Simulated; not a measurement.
Consider GaN in the rock salt structure (space group Fm-3m, No. 225; a = 4.219 Å).

One thing is altered: cell and atoms relaxed at a pressure of 5 GPa.

Levels (PAW): PBEsol (420 eV, scalar-relativistic without spin-orbit coupling); PBEsol+SOC (420 eV, noncollinear with spin-orbit coupling).

The geometry is relaxed with PBEsol.

PBEsol band gap: 0.67 eV
PBEsol width of the top valence band: 4.75 eV
PBEsol smallest direct gap: 3.07 eV

### Question
What does PBEsol+SOC give at this geometry for the band gap, width of the top valence band and smallest direct gap?

### Answer
The band gap remains 0.67 eV; the width of the top valence band remains 4.75 eV; the smallest direct gap shrinks by 0.02 eV to 3.05 eV.

Single points use the geometry relaxed with PBEsol. Differences between runs with and without spin-orbit coupling are approximate. Load acts through the strain it causes; cell and atoms are relaxed under it. No phonon test of stability was made. No other phases were tried under pressure. This is not the structure that GaN has at room temperature and ambient pressure.
